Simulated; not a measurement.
Output of an unnamed-code run (abridged):

```
WARN dft: RAYON_NUM_THREADS=1 ignored (pool sized by the plan → 1); use --threads N
Pseudopotentials: kind: paw
Pseudopotential: Cu, paw, valence charge 19
Pseudopotential: I, paw, valence charge 17
Crystal: 16 atoms, lattice volume = 1183.712 Å³
Basis set: ecut = 420 eV, 23135 PW (Γ), exchange–correlation on 90×120×300 points (8 copies of the dense FFT grid, shifted against one another)
Bands: 173, of which v1, the nominal top of the filled ones, is band 144 counted from 1 (143 counted from 0)
Symmetry: 8 space group operations
Space group: Pmn21 (ITA 31), of the structure as read, at distance tolerance 1.1e-4 Å
k-points: 4 of 9 (time reversal used)
PAW frozen core: Cu, regenerated for the run's functional, and the local potential with it
PAW frozen core: I, regenerated for the run's functional, and the local potential with it
Initial density: superposition of atomic densities (neutral atoms: chi_scale 0, normalization atom)
Initial wavefunctions: pseudopotential atomic-orbital guess
Eigensolver: davidson
Functional: x = pbesol(κ = 0.804, μ = 0.12345679012345678), c = pbesol(β = 0.046)
SCF iter   1: F=—  HF=-112170.320761 eV  |F-HF|=—  |Δ(HF+E_count)|=         —  Δρ=4.02e-2  dr2=1.35e1  ethr=3.10e-3  ⟨swp⟩=9.0  Hψ=3183  notcnv=0  defer=23
all-band conjugate gradients solve this SCF's bands
preconditioner: auto → Resta (q_TF=auto, 2.156 Å⁻¹)
SCF iter   2: F=—  HF=-112170.528971 eV  |F-HF|=—  |Δ(HF+E_count)|=   2.08e-1  S|Δr|=    0.00e0  Δρ=3.34e-2  dr2=7.10e0  ethr=3.10e-3  ⟨swp⟩=3.2  Hψ=1486  notcnv=0  defer=97
SCF iter   3: F=—  HF=-112168.157003 eV  |F-HF|=—  |Δ(HF+E_count)|=    2.37e0  S|Δr|=    0.00e0  Δρ=6.32e-3  dr2=5.05e-1  ethr=2.47e-3  ⟨swp⟩=2.0  Hψ=1356  notcnv=0  defer=100
SCF iter   4: F=—  HF=-112168.036568 eV  |F-HF|=—  |Δ(HF+E_count)|=   1.20e-1  S|Δr|=    0.00e0  Δρ=2.19e-3  dr2=6.48e-2  ethr=1.75e-4  ⟨swp⟩=2.8  Hψ=930  notcnv=0  defer=100
SCF iter   5: F=—  HF=-112168.058518 eV  |F-HF|=—  |Δ(HF+E_count)|=   2.20e-2  S|Δr|=    0.00e0  Δρ=2.88e-3  dr2=6.14e-2  ethr=2.25e-5  ⟨swp⟩=2.0  Hψ=1104  notcnv=0  defer=100
SCF iter   6: F=—  HF=-112168.050608 eV  |F-HF|=—  |Δ(HF+E_count)|=   7.91e-3  S|Δr|=    0.00e0  Δρ=1.29e-3  dr2=1.44e-2  ethr=2.13e-5  ⟨swp⟩=2.0  Hψ=852  notcnv=0  defer=100
SCF iter   7: F=—  HF=-112168.050923 eV  |F-HF|=—  |Δ(HF+E_count)|=   3.15e-4  S|Δr|=    0.00e0  Δρ=3.82e-4  dr2=1.90e-3  ethr=4.99e-6  ⟨swp⟩=2.0  Hψ=853  notcnv=0  defer=100
SCF iter   8: F=—  HF=-112168.051406 eV  |F-HF|=—  |Δ(HF+E_count)|=   4.83e-4  S|Δr|=    0.00e0  Δρ=2.20e-4  dr2=3.46e-4  ethr=6.61e-7  ⟨swp⟩=2.0  Hψ=848  notcnv=0  defer=100
SCF iter   9: F=—  HF=-112168.051483 eV  |F-HF|=—  |Δ(HF+E_count)|=   7.72e-5  S|Δr|=    0.00e0  Δρ=1.55e-4  dr2=2.10e-4  ethr=1.20e-7  ⟨swp⟩=2.0  Hψ=689  notcnv=0  defer=100
SCF iter  10: F=—  HF=-112168.051447 eV  |F-HF|=—  |Δ(HF+E_count)|=   3.66e-5  S|Δr|=    0.00e0  Δρ=2.59e-5  dr2=5.74e-6  ethr=7.29e-8  ⟨swp⟩=2.0  Hψ=848  notcnv=0  defer=100
SCF iter  11: F=—  HF=-112168.051292 eV  |F-HF|=—  |Δ(HF+E_count)|=   1.55e-4  S|Δr|=    0.00e0  Δρ=7.34e-6  dr2=4.62e-7  ethr=1.99e-9  ⟨swp⟩=2.0  Hψ=958  notcnv=0  defer=100
SCF iter  12: F=—  HF=-112168.051292 eV  |F-HF|=—  |Δ(HF+E_count)|=   8.25e-8  S|Δr|=    0.00e0  Δρ=8.63e-6  dr2=5.02e-7  ethr=3.47e-11  ⟨swp⟩=23.2  Hψ=4447  notcnv=0
SCF iter  13: F=-112168.051292 eV  HF=-112168.051292 eV  |F-HF|=1.45e-8  |Δ(HF+E_count)|=   8.83e-8  S|Δr|=    0.00e0  Δρ=1.15e-6  dr2=1.47e-8  ethr=3.47e-11  ⟨swp⟩=5.5  Hψ=2871  notcnv=0
SCF 1 converged in 13 iterations: F = -112168.051292 eV  dr2 = 1.47e-8
SCF converged after 13 iterations
Stability not checked (fill_not_monotonic)
Free energy (F): -112168.051292 eV
Harris-Foulkes:  -112168.051292 eV  (|F-HF|=1.45e-8)
Internal energy: -112168.051292 eV  (E = F + TS)
E sigma→0 (E₀):  -112168.051292 eV
Fermi energy:    0.625696 eV
Step filling:    the computed levels leave a gap of 1.0577 eV = 21.2 smearing widths
--- Per-component energies (eV) ---
  E_band       = -9171.921074
  E_kinetic    = 3350.980524
  E_local      = -276217.122161  (includes V_loc(G=0)·N_el)
  E_nonlocal   = 8191.440767
  E_hartree    = 132882.402429
  E_xc         = -1380.119999
  E_vxc        = -1563.918926  (∫ρ·V_xc dr)
  E_paw        = -51942.975089  (= ΣΔE_a)
  E_vpaw       = -8698.129772  (= ΣTr[D̂ρ^β])
  E_aug_tail   = -0.011950  (compensation charges beyond the density's cutoff)
  E_ewald      = 72942.407478
  E_core_change = 4.946708  (= ΣΔE_core)
  E_smearing   = 0.000000  (= −TS)
  E_closure    = -0.000000  (closes the sum)
  Σ components = -112168.051292   (vs F -112168.051292, Δ=0.00e0)
--- Forces (eV/Å), atoms counted from 1 ---
  atom   1  Cu     0.00076734    -0.00000000    -0.02521353
  atom   2  Cu     0.72899362     0.00000000     0.87071944
  atom   3  Cu     0.00076734    -0.00000000    -0.02521353
  atom   4  Cu     0.72899362     0.00000000     0.87071944
  atom   5  Cu     0.72899362    -0.00000000    -0.87071944
  atom   6  Cu     0.00076734     0.00000000     0.02521353
  atom   7  Cu     0.72899362    -0.00000000    -0.87071944
  atom   8  Cu     0.00076734     0.00000000     0.02521353
  atom   9  I     -0.17646489    -0.00000000    -0.29024274
  atom  10  I     -0.55329118    -0.00000000    -0.16643864
  atom  11  I     -0.17646489    -0.00000000    -0.29024274
  atom  12  I     -0.55329118    -0.00000000    -0.16643864
  atom  13  I     -0.55329118     0.00000000     0.16643864
  atom  14  I     -0.17646489     0.00000000     0.29024274
  atom  15  I     -0.55329118     0.00000000     0.16643864
  atom  16  I     -0.17646489     0.00000000     0.29024274
  max |Σ_I F_I| component: 1.96e-5 eV/Å
--- Stress (GPa, compression-positive) ---
       -1.452710      -0.000000       0.000000
       -0.000000      -1.678885      -0.000000
        0.000000      -0.000000      -1.040964
  P = ⅓ Tr σ = -1.3909 GPa (-13.909 kbar)
  The stress holds the Pulay correction. Without it, at fixed plane waves, as pw.x and ABINIT print it: P = -1.4156 GPa
--- Band table (eV) ---
  k-point 0: bands = ["-111.0015", "-111.0015", "-111.0015", "-111.0015", "-110.7602", "-110.7602", "-110.7602", "-110.7602", "-68.5717", "-68.5717", "-68.5717", "-68.5717", "-68.5655", "-68.5655", "-68.5655", "-68.5655", "-68.5604", "-68.5604", [...]
  k-point 1: bands = ["-111.0015", "-111.0015", "-111.0015", "-111.0015", "-110.7602", "-110.7602", "-110.7602", "-110.7602", "-68.5717", "-68.5717", "-68.5717", "-68.5717", "-68.5655", "-68.5655", "-68.5655", "-68.5655", "-68.5604", "-68.5604", [...]
  k-point 2: bands = ["-111.0015", "-111.0015", "-111.0015", "-111.0015", "-110.7602", "-110.7602", "-110.7602", "-110.7602", "-68.5717", "-68.5717", "-68.5717", "-68.5717", "-68.5655", "-68.5655", "-68.5655", "-68.5655", "-68.5604", "-68.5604", [...]
  k-point 3: bands = ["-111.0015", "-111.0015", "-111.0015", "-111.0015", "-110.7602", "-110.7602", "-110.7602", "-110.7602", "-68.5717", "-68.5717", "-68.5717", "-68.5717", "-68.5655", "-68.5655", "-68.5655", "-68.5655", "-68.5604", "-68.5604", [...]
```

The structure:

```
CELL_PARAMETERS angstrom
      6.11050     0.00000     0.00000
      0.00000     8.64155     0.00000
      0.00000     0.00000    22.41700
ATOMIC_POSITIONS crystal
  Cu 0.00000 0.62500 0.45229
  Cu 0.50000 0.37500 0.35687
  Cu 0.00000 0.12500 0.45229
  Cu 0.50000 0.87500 0.35687
  Cu 0.00000 0.12500 0.64313
  Cu 0.50000 0.87500 0.54771
  Cu 0.00000 0.62500 0.64313
  Cu 0.50000 0.37500 0.54771
  I  0.25000 0.37500 0.45229
  I  0.75000 0.12500 0.35687
  I  0.25000 0.87500 0.45229
  I  0.75000 0.62500 0.35687
  I  0.25000 0.87500 0.64313
  I  0.75000 0.62500 0.54771
  I  0.25000 0.37500 0.64313
  I  0.75000 0.12500 0.54771
```

Reconstruct the input of this run.

Other spellings and defaults could give the same log, and not every line can be read from it. The input that was run (DFT, PBEsol, plane waves, PAW files made with PBE):

Unnamed-code input:
```yaml
crystal:
  lattice:
    - [6.11050000, 0.00000000, 0.00000000]
    - [0.00000000, 8.64155200, 0.00000000]
    - [0.00000000, 0.00000000, 22.41700000]
  atoms:
    - { symbol: Cu, position: [0.00000000, 0.62500000, 0.45229100] }
    - { symbol: Cu, position: [0.50000000, 0.37500000, 0.35687200] }
    - { symbol: Cu, position: [0.00000000, 0.12500000, 0.45229100] }
    - { symbol: Cu, position: [0.50000000, 0.87500000, 0.35687200] }
    - { symbol: Cu, position: [0.00000000, 0.12500000, 0.64312800] }
    - { symbol: Cu, position: [0.50000000, 0.87500000, 0.54770900] }
    - { symbol: Cu, position: [0.00000000, 0.62500000, 0.64312800] }
    - { symbol: Cu, position: [0.50000000, 0.37500000, 0.54770900] }
    - { symbol: I, position: [0.25000000, 0.37500000, 0.45229100] }
    - { symbol: I, position: [0.75000000, 0.12500000, 0.35687200] }
    - { symbol: I, position: [0.25000000, 0.87500000, 0.45229100] }
    - { symbol: I, position: [0.75000000, 0.62500000, 0.35687200] }
    - { symbol: I, position: [0.25000000, 0.87500000, 0.64312800] }
    - { symbol: I, position: [0.75000000, 0.62500000, 0.54770900] }
    - { symbol: I, position: [0.25000000, 0.37500000, 0.64312800] }
    - { symbol: I, position: [0.75000000, 0.12500000, 0.54770900] }
basis:
  ecutwfc: 420.0
kpoints:
  mp_grid:
    grid: [3, 3, 1]
hamiltonian:
  xc: pbesol
  pseudopotentials:
    paw: { folder: ./paw }
    kind: paw
scf:
  occupations:
    method: methfessel_paxton
    width: 0.05
output:
  forces: true
  eigenvalues: true
  stress: true
```

The starting cell has typed, rounded lattice constants, without a prior relaxation at this level. The slab is cut from that crystal, and its faces are unrelaxed. Its lattice was rescaled in the plane by a random factor within 2.5 % of one. Spin-orbit coupling is off. Spin polarisation is off, though cut faces can carry moments; a gap of a slab can lie between surface states. Forces in this geometry exceed 1 eV/Å.

The unnamed code is an electronic-structure program.
